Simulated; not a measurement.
Here is the system:

```xyz
4
Lattice="2.4496 0.0000 0.0000 -1.2248 2.1214 0.0000 0.0000 0.0000 4.8039" Properties=species:S:1:pos:R:3 pbc="T T T"
B      0.0000     1.4143     1.2010
B      1.2248     0.7071     3.6029
N      0.0000     1.4143     3.6029
N      1.2248     0.7071     1.2010
```

No spin polarisation.

All numbers come from PBE-D3(BJ) (plane waves to 420 eV, PAW, no spin-orbit coupling). Γ-centred 15×15×5 mesh, Fermi–Dirac width 0.05 eV.

What is the computed width of the top valence band?

3.86 eV.

Estimate the smallest direct gap.

4.48 eV.

What electron mass (principal values) does the calculation give?

0.30, 0.50, 1.6 mₑ.

Effective masses come from finite differences of ±0.01 Å⁻¹. Relaxations keep the symmetry of their start, so a distortion to a lower symmetry or another phase is not found. The cell is layered hexagonal BN relaxed at a pressure of 45 GPa, where denser sp³-bonded BN is the stable form.

The program is a code for electronic structure.
